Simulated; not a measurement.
The parent structure is PbO (space group P4/nmm, No. 129; layered, stacked along the Cartesian z axis).

```xyz
4
Lattice="4.0342 0.0000 0.0000 0.0000 4.0342 0.0000 0.0000 0.0000 4.9937" Properties=species:S:1:pos:R:3 pbc="T T T"
Pb     2.0171     0.0000     3.8065
Pb     0.0000     2.0171     1.1872
O      2.0171     2.0171     0.0000
O      0.0000     0.0000     0.0000
```

Cartesian axes are those of the cell as printed.

The values are results of plane-wave PAW DFT at the PBE-D3(BJ) level (unnamed code 420 eV), no SOC, not measurements.

Perturbation: uniaxial strain ε_xx = −2.40 %, all other strain components held at zero, atoms relaxed at fixed cell.

Predict the stress tensor and what it implies for the stiffness.

Stress of the strained cell less that of the base (GPa, compression positive):
```
   1.65    0.00    0.00
   0.00    1.65    0.00
   0.00    0.00    0.41
```

Then −Δσ_ii/ε with ε = -0.0240 gives secant stiffness values (nonlinear terms included at this strain): C11 ≈ 69 GPa, C12 ≈ 69 GPa and C13 ≈ 17 GPa.

No phonon test of stability was made. The D3 term's C6 switches between coordination references near this geometry, which can add small steps to energies.
